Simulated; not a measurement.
# The (001) surface of zinc-blende InP (in the relaxation 8 P–P bonds formed), c(4x4): three P ad-dimers on a full P plane (bottom of the slab: anion dimers, one H a dimer)

Level of theory: PBE (plane waves to 420 eV, PAW).

Set-up: 82 atoms, 14.6 Å thick at the start with caps and adatoms; mesh 2x3x1; 0.025 eV smearing; dipole correction on; 16 atoms held, the rest relaxed; no symmetry held; no spin, no spin-orbit, no U. It is one candidate, not shown to be the stable structure of the face.

```json
{
  "gap_of_the_slab_on_its_k_mesh": "0.63 eV",
  "highest_filled_level_below_the_top_vacuum_level": "5.50 eV",
  "energy_released_by_relaxation": "8.12 eV"
}
```
